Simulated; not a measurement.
## Habitual settings against a tight run: Ti3Se4 (C2/m, 7 atoms in the cell)

Self-consistent single point.

```yaml
crystal:
  lattice:
    - [6.77909, -1.79311, 0.00000]
    - [6.77909, 1.79311, 0.00000]
    - [-2.99054, 0.00000, 5.70828]
  atoms:
    - { symbol: Ti, position: [0.00000, 0.00000, 0.00000], spin: 1.0 }
    - { symbol: Ti, position: [0.74751, 0.74751, 0.70352], spin: 1.0 }
    - { symbol: Ti, position: [0.25249, 0.25249, 0.29648], spin: 1.0 }
    - { symbol: Se, position: [0.63505, 0.63505, 0.97094] }
    - { symbol: Se, position: [0.36495, 0.36495, 0.02906] }
    - { symbol: Se, position: [0.88765, 0.88765, 0.54799] }
    - { symbol: Se, position: [0.11235, 0.11235, 0.45201] }
```
(The spins are starting values, not results.)

Level of theory: PBEsol, PAW files made with PBE (plane waves).

Base settings: basis.ecutwfc = 420 eV; kpoints.mp_grid.grid = 7 7 4; hamiltonian.xc = pbesol; hamiltonian.pseudopotentials = {kind: paw} (the program's default PAW files); magnetization.spin_polarized = true; scf.occupations.method = cold; scf.occupations.width = 0.272 eV.

Tight run (finer mesh or higher cutoff; not a proven limit): basis.ecutwfc: 420 eV → 590 eV; kpoints.mp_grid.grid: 7 7 4 → 10 10 6; scf.convergence.dr2_threshold: default (1e-07 eV) → 1e-09 eV. It gave Fermi level (on the code's own zero) 11.29 eV; pressure -4.01 GPa; largest force (vector length) 0.216 eV/Å; size of the cell's spin moment 0.43 μB.

Quick runs, as changes from the base:
- A: the base itself
- B: basis.ecutwfc: 420 eV → 335 eV; kpoints.mp_grid.grid: 7 7 4 → 6 6 6; kpoints.mp_grid.shift: default → 0.5 0.5 0.5; scf.convergence.dr2_threshold: default (1e-07 eV) → 0.001 eV
- C: basis.ecutwfc: 420 eV → 295 eV; kpoints.mp_grid.grid: 7 7 4 → 4 4 4; scf.occupations.method: cold → methfessel_paxton; scf.occupations.width: 0.272 eV → 0.2 eV; scf.convergence.dr2_threshold: default (1e-07 eV) → 0.0001 eV
- D: basis.ecutwfc: 420 eV → 210 eV; kpoints.mp_grid.grid: 7 7 4 → 4 4 4; hamiltonian.xc: pbesol → lda; scf.convergence.dr2_threshold: default (1e-07 eV) → 0.0001 eV [LDA (PW92)]

Energies are extrapolated to zero smearing width, which holds to low order in the width alone.

Dashes: time of C, D, under 30 s; energy of D, another energy zero.

† marks runs with another functional, U, potentials or spin treatment: their distance from the tight run is not a convergence error alone.

The count of work is k-points × plane waves × bands × iterations; it is no time. Core times come from one kind of shared machine and are given to one figure; runs under 30 s give none.

Pressures in the table are the program's without its Pulay estimate, at a fixed set of plane waves; the tight run's value above holds the estimate.

The starting cell comes from a database of computed structures (which also holds hypothetical and non-ambient phases and stackings), without a prior relaxation at this level. Its lattice was rescaled by a random factor within 2.5 % of one. All three Ti spins were started parallel; no other magnetic order was tried. In the base run, with a pressure of about -4 GPa the cell is away from its equilibrium volume at this level.

```csv
run,energy less tight (meV/atom),pressure less tight (GPa),largest miss in a force vector (eV/Å),size of the net moment less tight (μB/atom),count of work / tight,core time / tight (rough)
A,0.5,-0.03,0.027,-0.01,0.23,0.3
B,6.8,-0.57,0.029,0.00,0.11,0.2
C,57.6,-4.71,0.147,0.02,0.036,–
D†,–,-99.50,0.854,-0.06,0.029,–
```

Among the runs at the tight run's level, the energy misses run from 0.5 to 57.6 meV/atom.

Left out of this page: 2 runs of the series outside the window shown, repeating another row's setting, or not comparable.

Keys are those of the program.
